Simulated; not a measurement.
Base system: Ir in the fcc (Cu type) structure (space group Fm-3m, No. 225; a = 3.872 Å; relaxed with 0.1 eV smearing). Axes: x, y, z lie along the cube axes.

Computed with Kohn–Sham DFT with the PBE functional, run with PAW and 420 eV plane waves, no spin-orbit coupling.

Strains are applied to the cell and any free atomic positions relax.

One change was made to it. Results:

The energy goes up by 2.7 meV/atom; the pressure (mean of the normal stresses, compression positive) goes from zero to 3.6 GPa.

### Question
Which of these changes matches the shifts?
A) uniaxial strain ε_zz = −2.00 %
B) uniaxial strain ε_zz = −1.00 %
C) uniaxial strain ε_zz = +2.50 %

### Answer
B, uniaxial strain ε_zz = −1.00 %. For comparison, the energy relative to the base in the other runs: uniaxial strain ε_zz = −2.00 % gives +11 meV/atom; uniaxial strain ε_zz = +2.50 % gives +16 meV/atom.

Stability against distortions was not tested. All final runs are without spin polarisation.
